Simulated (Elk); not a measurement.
A self-consistent single point of Fe₃PdN (Pm-3m, 5 atoms in the cell) with Elk.

Level of theory: PBEsol, all-electron FP-LAPW, Elk's shipped species files, APW+lo basis with extra local orbitals (Elk).

The change in words: lattice scaled by 0.98. Reference geometry:
```
Fe3PdN
1.0
    3.85023     0.00000     0.00000
    0.00000     3.85023     0.00000
    0.00000     0.00000     3.85023
Fe Pd N
3 1 1
Direct
  0.50000   0.00000   0.50000
  0.00000   0.50000   0.50000
  0.50000   0.50000   0.00000
  0.00000   0.00000   0.00000
  0.50000   0.50000   0.50000
```
Moments meant for the start (each program seeds them in its own way; μB, in the order of the atoms Fe Fe Fe Pd N): 4.0 4.0 4.0 0.0 0.0.

Reference input (self-consistent single point, DFT, PBEsol, all-electron FP-LAPW, Elk's shipped species files, APW+lo basis with extra local orbitals): xctype = 22; spinpol = true; rgkmax = 8; swidth = 0.00183747 Ha; ngridk = 6 6 6; reducebf = 0.8; gmaxvr = 16 1/bohr; nxlo = 2; lorbcnd = true; rmtscf = 0.81; lmaxi = 2; nempty = 10 per atom. This run's input differs from it in these lines:

```diff
@@ -40,5 +40,5 @@
 avec
-    7.2758802168    0.0000000000    0.0000000000
-    0.0000000000    7.2758802168    0.0000000000
-    0.0000000000    0.0000000000    7.2758802168
+    7.1303618566    0.0000000000    0.0000000000
+    0.0000000000    7.1303618566    0.0000000000
+    0.0000000000    0.0000000000    7.1303618566
```

The program printed (abridged):

```
│ Self-consistent loop started │
│ Loop number : 1 │
 total energy                :     -8882.65797673
 total moment                :    4.920972697
│ Loop number : 2 │
 total energy                :     -8883.96759734
 total moment                :    5.628368557
RMS change in Kohn-Sham potential (target) :    2.939937792     (  0.1000000000E-05)
Absolute change in total energy (target)   :    1.309620609     (  0.1000000000E-03)
│ Loop number : 3 │
 total energy                :     -8884.29317120
 total moment                :    4.910009810
RMS change in Kohn-Sham potential (target) :    2.987482733     (  0.1000000000E-05)
   [... lines left out ...]
│ Loop number : 40 │
 total energy                :     -8914.30872837
 total moment                :   -7.708040078
RMS change in Kohn-Sham potential (target) :   0.2232453064E-05 (  0.1000000000E-05)
Absolute change in total energy (target)   :   0.4330130469E-04 (  0.1000000000E-03)
│ Loop number : 41 │
 total energy                :     -8914.30878459
 total moment                :   -7.708823321
RMS change in Kohn-Sham potential (target) :   0.7699049501E-06 (  0.1000000000E-05)
Absolute change in total energy (target)   :   0.4539384463E-04 (  0.1000000000E-03)
Convergence targets achieved

│ Loop number : 42 │

Energies :
 Fermi                       :     0.434854410049
 xc effective B-field        :    -0.360636584112
 external B-field            :      0.00000000000
 total energy                :     -8914.30881589
 (external B-field energy excluded from total)

Density of states at Fermi energy :    124.9008151
 (states/Hartree/unit cell)

Estimated indirect band gap :   0.1103595637E-02
 from k-point      5 to k-point     10
Estimated direct band gap   :   0.3313853383E-02
 at k-point     14

Charges :
 core                        :    60.00000000
 valence                     :    71.00000000
 interstitial                :    9.842664595
 muffin-tins (core leakage)
  species :    1 (Fe)
   atom    1                 :    23.97282031     (  0.3814708549E-09)
   [... lines left out ...]
 muffin-tins
  species :    1 (Fe)
   atom    1                 :   -2.381836519
   atom    2                 :   -2.381836519
   atom    3                 :   -2.381836519
  species :    2 (Pd)
   atom    1                 :  -0.4529085549
  species :    3 (N)
   atom    1                 :  -0.1052086356E-01
 total in muffin-tins        :   -7.608938974
 total moment                :   -7.708816104

│ Self-consistent loop stopped │
```

The run converged in 42 iterations. The count includes the last loop, which Elk runs after its targets are met. Against the reference run the free energy goes down by 9.2 meV/atom and the size of the net moment goes from 1.62 to 1.54 μB/atom.

The starting cell comes from a database of computed structures (which also holds hypothetical and non-ambient phases and stackings), without a prior relaxation at this level. For this run, on top of that: lattice scaled by 0.98. The magnetic order is the one reached from the typed start; others were not searched systematically. Values depend on the basis (sphere radii, cutoffs, local orbitals), which need not be converged. The log's line on a gap gives a spacing of levels on this mesh, which the program prints for metals too.

Cost on one core of a shared machine: roughly 9 min.
